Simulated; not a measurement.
## CdGa2Se4, response to strain

The reference is CdGa₂Se₄ (space group I-4, No. 82; a = 5.868 Å, c = 10.979 Å). Axes: x, y, z lie along a, b, c of the conventional cell.

Strains are applied to the cell and any free atomic positions relax.

Level of theory: PBE/PAW, no spin-orbit coupling.

| variant | volume per atom | band gap | electron mass | width of the top valence band |
|---|---|---|---|---|
| base | 27.00 Å³ | 1.34 eV | 0.17 mₑ along c, 0.13 mₑ across (at Γ) | 0.69 eV |
| uniaxial strain ε_zz = −3.00 % | 26.19 Å³ | 1.40 eV | 0.19 mₑ along z, 0.12 mₑ across (at Γ) | 0.77 eV |
| uniaxial strain ε_zz = −2.25 % | 26.40 Å³ | 1.39 eV | 0.18 mₑ along z, 0.12 mₑ across (at Γ) | 0.75 eV |
| uniaxial strain ε_zz = −1.50 % | 26.60 Å³ | 1.37 eV | 0.18 mₑ along z, 0.12 mₑ across (at Γ) | 0.73 eV |
| uniaxial strain ε_zz = −0.75 % | 26.80 Å³ | 1.36 eV | 0.17 mₑ along z, 0.12 mₑ across (at Γ) | 0.71 eV |

Masses are band curvatures over ±0.01 Å⁻¹ around the edge. No phonon test of stability was made.
